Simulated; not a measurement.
NH3 on monolayer 1T SnS2, one in a 2x2 cell, energies for each (47.5 Å²). Energies are against NH3(g), without zero-point or thermal terms; each row is named by its start.

Host crystal: monolayer 1T SnS2, with a band gap (PBE, scalar-relativistic without spin-orbit coupling).

Method: PBE with D3(BJ) dispersion (plane waves to 420 eV, PAW).

Model: 16-atom slab, 3x3x1 mesh, Fermi-Dirac 0.01 eV, dipole correction, 1 atoms held, the rest relaxed; each run with such symmetry as its start has; no spin, no spin-orbit, no U.

A negative adsorption energy means that the adsorbate is more stable on the surface than in its reference. Starts that drift may end in the same place. Heights count from the host atoms within 0.3 Å of the top one.

```
starting site                       E_ads (eV)  height (Å)  nearest host atom (Å)                     bonded to  change of the vacuum step (eV)  lateral drift (Å)
----------------------------------  ----------  ----------  ---------------------  ----------------------------  ------------------------------  -----------------
top S                                    -0.15        2.92                 S 3.59  none within bonding distance                           -0.44                2.1
over Sn at depth 1.5 Å                   -0.14        2.58                 S 3.36  none within bonding distance                           -1.15                0.0
hollow S-S-S over S at depth 3.0 Å       -0.14        2.56                 S 3.34  none within bonding distance                           -1.16                0.0
bridge S-S (span 3.7 Å)                  -0.15        2.82                 S 3.48  none within bonding distance                           -0.72                1.0
```
